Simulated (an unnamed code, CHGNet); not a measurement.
For SrZrN2 (R-3m, No. 166; start mp-9382), the machine-learned potential CHGNet 0.3.0 (trained on PBE and PBE+U data) gives:

- lattice parameter a = 3.406 Å
- lattice parameter c = 17.707 Å

Task: What does PBEsol (plane waves, PAW; the unnamed code) give for the same quantities?

Result: 
- lattice constant a: 3.347 Å (falls by 1.7 %)
- lattice parameter c: 17.611 Å (shrinks by 0.5 %)

Changes are worked out from the printed values.

Unless a cell is named, each level is at its own relaxed cell (CHGNet 0.3.0 14.82, PBEsol 14.23 Å³/atom).

Caveats: the relaxation could not lower the start's symmetry, so the cell can be a saddle point above a distorted one (CHGNet 0.3.0, PBEsol). The unnamed code's density-functional and Hartree–Fock values are scalar-relativistic unless marked +SOC, with PAW data made under PBE.

A start named mp-… is a Materials Project structure, which can be a computed phase never made.
